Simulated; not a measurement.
For HfTe (model structure, started from the CsCl type, Pm-3m, No. 221, 2 atoms in the cell), PBEsol (plane waves, PAW) gives:

| Quantity | Value |
|---|---|
| equilibrium lattice constant a | 3.493 Å |
| bulk modulus B0 | 119 GPa |
| cohesive energy | 5.57 eV/atom |

Task: What does r²SCAN (PAW) give for the same quantities?

Result: 
- lattice constant a: 3.531 Å (rises by 1.1 %)
- bulk modulus: 114 GPa (drops by 4.2 %)
- cohesive energy: 4.90 eV/atom (falls by 0.67 eV/atom)

Changes are worked out from the printed values.

Unless a cell is named, each level is at its own relaxed cell (PBEsol 21.32, r²SCAN 22.01 Å³/atom).

Levels without +SOC leave out spin–orbit coupling, which shifts energies and cells of such heavy elements.

Caveats: the bulk modulus is −V dP/dV from two relaxed cells at ±2 % in volume (PBEsol, r²SCAN). The program's density-functional and Hartree–Fock values are scalar-relativistic unless marked +SOC, with PAW data made under PBE.

A model structure was made by putting elements into a prototype or built by hand; it is no filed structure, need not be a known phase, and can be a saddle point held by its symmetry.
